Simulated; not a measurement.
Data:

End structure of the (100) surface of diamond, unpaired: 0 pairs of surface atoms bonded, no caps (bottom of the slab: surface atoms bonded in pairs, H on every dangling bond, free):

```
CELL_PARAMETERS angstrom
      5.05093     0.00000     0.00000
      0.00000     5.05093     0.00000
      0.00000     0.00000    27.00000
ATOMIC_POSITIONS crystal
  C  0.99999 0.08928 0.34185
  C  0.99999 0.41069 0.34185
  C  0.50000 0.08928 0.34185
  C  0.50000 0.41069 0.34185
  C  0.25000 0.48214 0.37188
  C  0.25000 0.01783 0.37188
  C  0.75000 0.48215 0.37188
  C  0.75000 0.01784 0.37188
  C  0.25000 0.24999 0.40865
  C  0.25000 0.74999 0.40199
  C  0.75000 0.25000 0.40865
  C  0.75000 0.74999 0.40199
  C  0.50000 0.74999 0.43649
  C  0.50000 0.25000 0.44024
  C  0.00000 0.74999 0.43649
  C  0.00000 0.25000 0.44024
  C  0.50000 0.50183 0.47153
  C  0.50000 0.99816 0.47152
  C  0.00000 0.50183 0.47153
  C  0.00000 0.99816 0.47152
  C  0.75000 0.00000 0.50459
  C  0.75000 0.50000 0.50459
  C  0.25000 0.00000 0.50459
  C  0.25000 0.50000 0.50459
  C  0.75000 0.75000 0.53766
  C  0.75000 0.25000 0.53766
  C  0.25000 0.75000 0.53766
  C  0.25000 0.25000 0.53766
  C  0.00000 0.25000 0.57069
  C  0.00000 0.75000 0.57071
  C  0.50000 0.25000 0.57069
  C  0.50000 0.75000 0.57071
  C  0.00000 0.99997 0.60389
  C  0.00000 0.50003 0.60389
  C  0.50000 0.99997 0.60389
  C  0.50000 0.50003 0.60389
  C  0.25000 0.49996 0.63655
  C  0.25000 0.00005 0.63655
  C  0.75000 0.49996 0.63655
  C  0.75000 0.00005 0.63655
  C  0.25000 0.25000 0.67090
  C  0.25000 0.75000 0.67089
  C  0.75000 0.25000 0.67090
  C  0.75000 0.75000 0.67089
  C  0.50000 0.75000 0.70003
  C  0.50000 0.25000 0.70004
  C  0.00000 0.75000 0.70003
  C  0.00000 0.25000 0.70004
  H  0.99998 0.00431 0.30432
  H  0.99999 0.49567 0.30432
  H  0.49999 0.00430 0.30432
  H  0.49999 0.49566 0.30432
```

Set-up: 52 atoms, 11.0 Å thick at the start with caps and adatoms (thin: gaps and levels are the slab's own); mesh 5x5x1; 0.025 eV smearing; dipole correction on; 8 atoms held, the rest relaxed; symmetry of the start imposed; no spin (in PBE a spin-polarised start ends 5.91 eV a cell lower), no spin-orbit, no U. The slab shows no gap on its mesh. In PBE it lies 1.48 eV a 1x1 cell over the lowest computed structure of the same composition (unpaired: 0 pairs of surface atoms bonded, no caps, spin-polarised start). The real clean surface pairs its atoms into dimers.

Problem. Estimate the work function of the top face that PBE returns for this input.

Solution. 7.26 eV
